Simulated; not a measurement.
A run: GaAgS2 with a change (uniaxial strain ε_zz = −0.99 %); Kohn–Sham DFT with the PBEsol functional, run with PAW and 420 eV plane waves, spin-orbit coupling left out.

Input:

Input:
```yaml
crystal:
  lattice:
    - [-2.8256522153, 2.8256522153, 5.1974238451]
    - [2.8256522153, -2.8256522153, 5.1974238451]
    - [2.8256522153, 2.8256522153, -5.1974238451]
  atoms:
    - { symbol: Ag, position: [0.75, 0.25, 0.5] }
    - { symbol: Ag, position: [0, 0, 0] }
    - { symbol: Ga, position: [0.25, 0.75, 0.5] }
    - { symbol: Ga, position: [0.5, 0.5, 0] }
    - { symbol: S, position: [0.1567321372, 0.125, 0.5317321372] }
    - { symbol: S, position: [0.5932678628, 0.625, 0.4682678628] }
    - { symbol: S, position: [0.375, 0.8432678628, 0.9682678628] }
    - { symbol: S, position: [0.875, 0.4067321372, 0.0317321372] }
basis: { ecutwfc: 420, ecutrho_ratio: 4, xc_grid: 2, fft_grid_basis: typed }
kpoints: { mp_grid: { grid: [8, 8, 8] } }
hamiltonian:
  xc: pbesol
  dispersion: none
  pseudopotentials: { kind: paw }
scf: { occupations: { method: fermi_dirac, width: 0.05 }, convergence: { dr2_threshold: 0.0000000008 } }
relax: { f_tol: 0.005, max_steps: 50 }
output: { forces: true, stress: true }
checkpoint: { write: state.ck, write_every: 1000 }
```

Output (explanatory and most iteration lines left out):

```
Relaxation: its limit of steps is 50 (relax.max_steps)
Pseudopotential: Ag, paw, valence charge 19
Pseudopotential: Ga, paw, valence charge 13
Pseudopotential: S, paw, valence charge 6
Crystal: 8 atoms, lattice volume = 165.991 Å³
Basis set: ecut = 420 eV, 3249 PW (Γ), exchange–correlation on 90×90×90 points (8 copies of the dense FFT grid, shifted against one another)
Bands: 53, of which v1, the nominal top of the filled ones, is band 44 counted from 1 (43 counted from 0)
Symmetry: 8 space group operations
Space group: I-42d (ITA 122), of the structure as read, at distance tolerance 5.5e-5 Å
k-points: 59 of 512 (time reversal used)
Functional: x = pbesol(κ = 0.804, μ = 0.12345679012345678), c = pbesol(β = 0.046)
SCF iter   1: F=—  HF=-26074.635225 eV  |F-HF|=—  |Δ(HF+E_count)|=         —  Δρ=5.79e-3  dr2=6.67e-2  ethr=1.77e-3  ⟨swp⟩=6.4  Hψ=11365  notcnv=0  defer=8
SCF iter   2: F=—  HF=-26074.619909 eV  |F-HF|=—  |Δ(HF+E_count)|=   1.53e-2  Δρ=1.92e-3  dr2=8.46e-3  ethr=7.58e-5  ⟨swp⟩=2.0  Hψ=5036  notcnv=0  defer=102
SCF 1 converged in 9 iterations: F = -26074.618135 eV  dr2 = 8.81e-11
relax step   1: F+E_penalty+E_count = -26074.61813480 eV  Δ(F+E_penalty+E_count) = +0.000e0 eV  max|allowed force component| = 1.273e-2 eV/Å  Δτ_max = 0.0000 Å  (9 SCF iters, accepted)
Crystal: 8 atoms, lattice volume = 165.991 Å³
SCF iter   1: F=—  HF=-26074.618161 eV  |F-HF|=—  |Δ(HF+E_count)|=         —  Δρ=4.36e-5  dr2=2.04e-6  ethr=1.98e-9  ⟨swp⟩=2.6  Hψ=9103  notcnv=0  defer=208
SCF iter   2: F=—  HF=-26074.618163 eV  |F-HF|=—  |Δ(HF+E_count)|=   1.62e-6  Δρ=2.12e-5  dr2=3.77e-7  ethr=1.98e-9  ⟨swp⟩=2.0  Hψ=4019  notcnv=0  defer=208
SCF 2 converged in 6 iterations: F = -26074.618163 eV  dr2 = 6.77e-11
relax step   2: F+E_penalty+E_count = -26074.61816258 eV  Δ(F+E_penalty+E_count) = -2.779e-5 eV  max|allowed force component| = 4.412e-3 eV/Å  Δτ_max = 0.0008 Å  (6 SCF iters, accepted)
SCF converged after 6 iterations
Free energy (F): -26074.618163 eV
Internal energy: -26074.618162 eV  (E = F + TS)
E sigma→0 (E₀):  -26074.618162 eV
Entropy (-TS):   -0.000001 eV (-0.000 meV/atom)
Fermi energy:    8.254306 eV
--- Forces (eV/Å), atoms counted from 1 ---
  atom   1  Ag    -0.00000000    -0.00000000     0.00000000
  atom   2  Ag    -0.00000000     0.00000000     0.00000000
  atom   3  Ga    -0.00000000     0.00000000    -0.00000000
  atom   4  Ga    -0.00000000    -0.00000000     0.00000000
  atom   5  S      0.00000000    -0.00441210    -0.00000000
  atom   6  S      0.00000000     0.00441210     0.00000000
  atom   7  S      0.00441210     0.00000000    -0.00000000
  atom   8  S     -0.00441210     0.00000000    -0.00000000
--- Stress (GPa, compression-positive) ---
        0.646820      -0.000000       0.000000
       -0.000000       0.646820       0.000000
        0.000000       0.000000       0.857633
  P = ⅓ Tr σ = 0.7171 GPa (7.171 kbar)
--- Relaxed structure (2 steps of the walk, 2 accepted, 0 SCFs on fresh bases) ---
  atoms:
    - { symbol: Ag, position: [0.75, 0.24999999999999997, 0.5] }
    - { symbol: Ag, position: [-3.407938765356443e-35, 0.0, -3.407938765356443e-35] }
    - { symbol: Ga, position: [0.24999999999999997, 0.75, 0.5] }
    - { symbol: Ga, position: [0.49999999999999994, 0.49999999999999994, -3.194942592521665e-36] }
    - { symbol: S, position: [0.15658871613613884, 0.125, 0.5315887161361388] }
    - { symbol: S, position: [0.5934112838638611, 0.625, 0.46841128386386116] }
    - { symbol: S, position: [0.375, 0.8434112838638611, 0.9684112838638611] }
    - { symbol: S, position: [0.8749999999999999, 0.40658871613613873, 0.03158871613613884] }
```

No phonon test of stability was made. The cell was made from GaAgS₂ in the chalcopyrite structure (space group I-42d, No. 122) by this change: uniaxial strain ε_zz = −0.99 %.
